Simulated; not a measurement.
A 97-atom cell of Ti interstitial in monoclinic ZrO2, charge +1, off equilibrium (a step of a relaxation). All values below come from PBE, PAW (plane waves to 420 eV). 2×2×2 shifted k-points, spin-polarised from a moment of 1 μB. The relaxation began from the geometry relaxed at the charge before, with small random moves. Other starts of this defect can end lower.

```
97
Lattice="10.379 0.000 -0.006 0.000 10.484 0.000 -1.801 0.000 10.606" Properties=species:S:1:pos:R:3 pbc="T T T"
Zr     1.341     0.153     1.097
Zr     0.765     2.398     3.764
Zr     3.444     2.826     1.541
Zr     3.054     5.019     4.198
O     -0.406     0.870     4.465
O      0.022     1.767     1.780
O      1.456     3.889     5.161
O      1.892     3.977     2.549
O      2.392     1.262     2.760
O      2.938     1.291     0.075
O      4.207     3.474     3.477
O      4.623     4.381     0.824
Zr     0.380     0.181     6.382
Zr     0.106     2.354     8.894
Zr     2.653     2.842     6.803
Zr     2.160     5.010     9.518
O     -1.286     0.869     9.741
O     -0.809     1.729     7.111
O      0.412     3.841    10.502
O      1.053     3.966     7.821
O      1.627     1.196     8.001
O      1.935     1.357     5.384
O      3.354     3.491     8.763
O      3.821     4.364     6.109
Zr     1.269     5.482     1.116
Zr     0.794     7.628     3.765
Zr     3.518     8.065     1.559
Zr     3.050    10.253     4.188
O     -0.417     6.130     4.514
O      0.042     6.953     1.861
O      1.464     9.133     5.179
O      1.924     9.180     2.532
O      2.389     6.497     2.769
O      2.848     6.587     0.119
O      4.268     8.755     3.467
O      4.735     9.584     0.817
Zr     0.353     5.466     6.419
Zr    -0.104     7.615     9.065
Zr     2.595     8.077     6.838
Zr     2.196    10.234     9.490
O     -1.331     6.123     9.784
O     -0.858     6.966     7.157
O      0.584     9.136    10.503
O      1.009     9.177     7.839
O      1.491     6.505     8.082
O      1.939     6.589     5.414
O      3.377     8.733     8.761
O      3.801     9.594     6.117
Zr     6.428     0.232     1.117
Zr     5.931     2.396     3.810
Zr     8.470     2.864     1.684
Zr     8.211     5.052     4.241
O      4.768     0.877     4.505
O      5.219     1.750     1.843
O      6.648     3.881     5.224
O      6.980     4.041     2.623
O      7.539     1.276     2.809
O      8.154     1.373     0.119
O      9.405     3.511     3.503
O      9.852     4.395     0.869
Zr     5.537     0.217     6.425
Zr     5.107     2.422     9.081
Zr     7.781     2.840     6.862
Zr     7.286     5.064     9.522
O      3.958     0.866     9.791
O      4.378     1.768     7.131
O      5.647     3.929    10.541
O      6.190     3.990     7.856
O      6.692     1.270     8.077
O      7.137     1.353     5.451
O      8.567     3.477     8.826
O      8.992     4.362     6.160
Zr     6.397     5.473     1.123
Zr     5.992     7.640     3.777
Zr     8.701     8.093     1.547
Zr     8.229    10.244     4.199
O      4.790     6.131     4.493
O      5.228     6.980     1.855
O      6.650     9.128     5.206
O      7.112     9.213     2.526
O      7.586     6.539     2.784
O      8.005     6.580     0.125
O      9.448     8.746     3.465
O      9.938     9.594     0.809
Zr     5.536     5.476     6.430
Zr     5.085     7.642     9.063
Zr     7.797     8.089     6.852
Zr     7.336    10.224     9.484
O      3.856     6.136     9.785
O      4.323     6.971     7.149
O      5.761     9.147    10.495
O      6.196     9.212     7.834
O      6.676     6.527     8.086
O      7.125     6.591     5.436
O      8.567     8.753     8.752
O      9.011     9.581     6.101
Ti     0.061     2.634     0.035
```

**Question.** Which atoms (counted from 1) feel the largest forces, and how much energy is released by the end of this relaxation?

**Answer.** 
```
atom     Fx     Fy    Fz  size (eV/Å)
----  -----  -----  ----  -----------
O6    -0.02  -0.31  0.66         0.73
Zr51   0.39   0.13  0.29         0.50
O68    0.26  -0.20  0.29         0.44
Zr3    0.36  -0.17  0.16         0.43
```
Relaxation lowers the energy by 0.14 eV.
